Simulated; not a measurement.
```
CELL_PARAMETERS angstrom
      0.00000     4.44068     4.44068
      4.43593    -0.00009     4.44076
      4.43593     4.44076    -0.00009
ATOMIC_POSITIONS crystal
  Al 0.00011 0.99989 0.99989
  Al 0.00051 0.99996 0.49996
  Al 0.00051 0.49996 0.99996
  Al 0.00011 0.49989 0.49989
  Ga 0.49986 0.00014 0.00014
  Al 0.49957 0.99996 0.49996
  Al 0.49957 0.49996 0.99996
  Ga 0.49986 0.50014 0.50014
  N  0.11634 0.12799 0.12799
  N  0.12512 0.12488 0.62488
  N  0.12512 0.62488 0.12488
  N  0.11634 0.62799 0.62799
  N  0.62769 0.12799 0.12799
  N  0.63080 0.11920 0.61920
  N  0.63080 0.61920 0.11920
  N  0.62769 0.62799 0.62799
```

The mixing enthalpy is taken against the end members in the zinc blende type (which need not be the stable form of AlN and GaN), relaxed in the same cell and mesh.

Values marked by level come from PBE (plane waves to 420 eV, PAW); HSE06 (plane waves to 420 eV, PAW). Geometries and values that name no level are of the first. Scalar-relativistic, without spin–orbit coupling; PBE gaps are too small against experiment. Its k-point mesh 4×4×4, Fermi–Dirac width 0.01 eV. HSE06 ran on meshes of its own (3×3×3); its edges and gaps are taken over the mesh and over extra points off it, mostly where PBE has its edges.

**Question.** Give the composition and order of this alloy cell, and its volume, bond lengths, mixing enthalpy and gap.

**Answer.** A 16-atom cell of (Al,Ga)N started in the zinc blende structure, site fractions Al 0.750, Ga 0.250, short-range order -0.11 in the first shell of the mixed sites (0 is random, a negative value favours unlike neighbours), space group Amm2 at the end, an ordered arrangement that its symmetry holds.
* **volume per atom**: 10.93 Å³
* **Al–N bonds**: 1.910 Å on average, from 1.896 to 1.922 (24)
* **Ga–N bonds**: 1.959 Å on average, from 1.953 to 1.966 (8)
* **mixing enthalpy per site of the mixed sublattice**: 7 meV
* **departure of the mean lattice parameter from Vegard's line**: under 0.15 %, inside the noise of the relaxations
* **PBE gap over the mesh and listed points off it**: 3.15 eV
* **HSE06 gap (3×3×3 mesh)**: 4.39 eV
